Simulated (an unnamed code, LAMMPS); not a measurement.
## Pair distribution: Amorphous Si, 1000 atoms, melt quenched at 30 K/ps, density 0.99 of the crystal's

Cell 27.44 × 27.44 × 27.44 Å, Si1000, 1000 atoms. Prepared with Tersoff's 1989 multicomponent potential (SiCGe.tersoff) in LAMMPS: melt at 4000 K, cooled from 2800 to 500 K at 30 K/ps at fixed volume, minimised. 

The numbers are results of PBE, support functions at accuracy medium on the grid of 420 eV (PAW; the unnamed code), not measurements.

Geometry partly relaxed: the largest remaining force component is 0.397 eV/Å.

```
r (Å) | g(r)
    1.850 |  0.000
    1.950 |  0.000
    2.050 |  0.000
    2.150 |  0.000
    2.250 | # 0.149
    2.350 | ############################## 6.78
    2.450 | ################# 3.82
    2.550 | ### 0.607
    2.650 | # 0.178
    2.750 |  0.070
    2.850 |  0.093
    2.950 |  0.076
    3.050 |  0.110
    3.150 | # 0.205
    3.250 | # 0.252
    3.350 | ## 0.492
    3.450 | #### 0.821
    3.550 | ###### 1.25
    3.650 | ####### 1.57
    3.750 | ######## 1.84
    3.850 | ######### 2.07
    3.950 | ######## 1.81
    4.050 | ######## 1.72
    4.150 | ###### 1.44
    4.250 | ##### 1.16
    4.350 | ##### 1.04
    4.450 | ### 0.727
    4.550 | #### 0.797
    4.650 | ### 0.688
    4.750 | #### 0.794
    4.850 | ### 0.754
    4.950 | ### 0.740
    5.050 | ### 0.712
    5.150 | ### 0.779
    5.250 | ### 0.778
    5.350 | #### 0.902
    5.450 | #### 0.922
    5.550 | ##### 1.08
    5.650 | ##### 1.16
    5.750 | ##### 1.24
    5.850 | ##### 1.17
    5.950 | ##### 1.18
    6.050 | ##### 1.07
    6.150 | #### 0.968
    6.250 | #### 0.901
    6.350 | #### 0.900
    6.450 | #### 0.903
    6.550 | #### 0.847
    6.650 | #### 0.942
    6.750 | #### 0.912
    6.850 | #### 0.997
    6.950 | ##### 1.02
```

Task: What do the first shell and the bonding look like?

Result: 
coordination (neighbours within 2.820 Å): 2.3 % 3-fold, 88.6 % 4-fold, 9.1 % 5-fold
Si-Si bonds, mean ± spread: 2.406 ± 0.073 Å
bond angles, mean ± spread: 108.4° ± 14.9°
